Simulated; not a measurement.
Functionals compared on a constructed model of the (100) surface of silicon, top plane replaced by Sn dimers, 2x1 (bottom of the slab: dihydride, held), in the program (plane waves, PAW). The structure was relaxed with PBE; the other rows are single points on it. Cutoff 420 eV (500 eV for r2SCAN).

Set-up: 20 atoms, 11.1 Å thick at the start with caps and adatoms (thin: gaps and levels are the slab's own); mesh 4x7x1; 0.025 eV smearing; dipole correction on; 8 atoms held, the rest relaxed; held to the start's symmetry, so lower structures may exist; no spin (no spin-polarised run to compare, though such a face may carry moments), no spin-orbit, no U. The slab shows no gap on its mesh. It is one candidate, not shown to be the stable structure of the face. These notes are the PBE run's.

| functional | work function of the top face (eV) | rough cost of the single point |
|---|---|---|
| PBE | 4.12 | – |
| r2SCAN | [?] | about 2.6 core-minutes (a rough figure) |

What belongs in the gaps?


- r2SCAN, work function of the top face (eV): 4.23

The program is a code for electronic structure.
